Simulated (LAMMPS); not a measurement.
Uniaxial tests with the axis varied; first case: a wire of CdSe (zinc blende), 30 Å across along [-1-12] of the conventional cell, 2716 atoms, pulled at 1e+09 /s and 300 K to an engineering strain of 0.35.

Model: classical MD, pair style sw, file CdTeZnSeHgS0.sw, run in LAMMPS.

```json
[
 {"axis": "-1-12", "first peak stress": "8.2 GPa", "Young's modulus": "69 GPa", "strain there": "0.17"},
 {"axis": "001", "first peak stress": "6.5 GPa", "Young's modulus": "52 GPa", "strain there": "0.16"},
 {"axis": "111", "first peak stress": "11 GPa", "Young's modulus": "71 GPa", "strain there": "0.19"}
]
```

Caution: in nature this polymorph isn't the stable one over the whole range of temperature at this pressure, and short runs keep a crystal in its starting form.
